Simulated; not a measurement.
# Migration barriers: Ga vacancy in beta Ga2O3 with all lengths changed by +1 %, charge state -3

Defect migration in beta Ga2O3 with all lengths changed by +1 %: Ga vacancy, charge state -3. Level of theory: PBE, PAW (plane waves to 420 eV).

Settings: 120 host sites, the strained lattice (strain from the relaxed PBE one, atoms relaxed), the Γ point alone, smearing 0.01 eV, spin-restricted, no image-charge correction. No zero-point or tunnelling terms. The charge state is imposed; whether it is stable for some Fermi level was not computed. Forms of the defect that were not tried may lie lower.

Barriers: single points on a 2×2×2 k-point mesh shifted by half a step at the bands' geometries.

```tsv
Route	Start site over the lowest site run (eV)	Hop (Å)	Forward barrier (eV)	Backward barrier (eV)	Neighbours at the start	Neighbours at the saddle	Saddle order	Forward, on the band's own sampling (eV)
a nearby Ga atom hops onto the vacant site	0.00	2.94	1.33	1.33	O at 1.88, 2 O at 2.00, O at 2.04, O at 2.12, O at 2.22 Å	O at 1.77, O at 1.82, O at 1.92, O at 2.31 Å	not checked	1.34
```

Paths come from CI-NEB runs.   A further band (a nearby Ga atom hops onto the vacant site, 3.21 Å) gave 0.54 eV forward on its own sampling, 0.96 eV above the lowest site run, but a shoulder points to a second hump between its images, so it is not taken as a result. A further band (a nearby Ga atom hops onto the vacant site, 3.18 Å) gave 0.38 eV forward on its own sampling, 0.80 eV above the lowest site run, but a shoulder points to a second hump between its images, so it is not taken as a result.
